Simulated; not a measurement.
The parent structure is Tl in the hcp (Mg type) structure (space group P6_3/mmc, No. 194; relaxed with 0.1 eV smearing).

```yaml
crystal:
  lattice:
    - [3.47606, 0.00000, 0.00000]
    - [-1.73803, 3.01036, 0.00000]
    - [0.00000, 0.00000, 5.47151]
  atoms:
    - { symbol: Tl, position: [0.66667, 0.33333, 0.75000] }
    - { symbol: Tl, position: [0.33333, 0.66667, 0.25000] }
```

Cartesian axes are those of the cell as printed.

All numbers come from PBEsol (plane waves to 420 eV, PAW, no SOC).

Before the change:

* **Pressure**: 0.0 GPa
* **Shortest interatomic distance**: 3.393 Å

Perturbation: the cell is stretched by 0.50 % along x with no lateral relaxation; the atoms keep their fractional positions, which leaves forces of 0.004 eV/Å on them.

Task: How does this affect the pressure?

Result: The pressure (mean of the normal stresses, compression positive) goes from zero to -0.2 GPa.

Task: What happens to the energy relative to the base?

Result: The energy hardly moves.

Task: Estimate the effect on the shortest interatomic distance.

Result: The shortest interatomic distance stays 3.393 Å, since some of the nearest neighbours are joined by vectors perpendicular to x, which the stretch leaves alone while the atoms keep their fractional positions.

No phonon test of stability was made.

The program is an electronic-structure code.
